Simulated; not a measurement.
We consider LaCl3 (P6₃/m, No. 176; cell taken from a computed entry), described by PBE (PAW).

Numerical settings: plane-wave cutoff 500 eV, scalar-relativistic PAW data made under PBE.

Computed at the level's own relaxed cell.

**Question.** Give the computed volume per atom, lattice constant a and c axis length.

**Answer.** 
- volume per atom = 27.42 Å³/atom
- lattice constant a = 7.606 Å
- c axis length = 4.378 Å

Note: the relaxation could not lower the start's symmetry, so the cell can be a saddle point above a distorted one.

Spin–orbit coupling is not included.

Cost on a shared machine: very roughly 4 core-minutes.
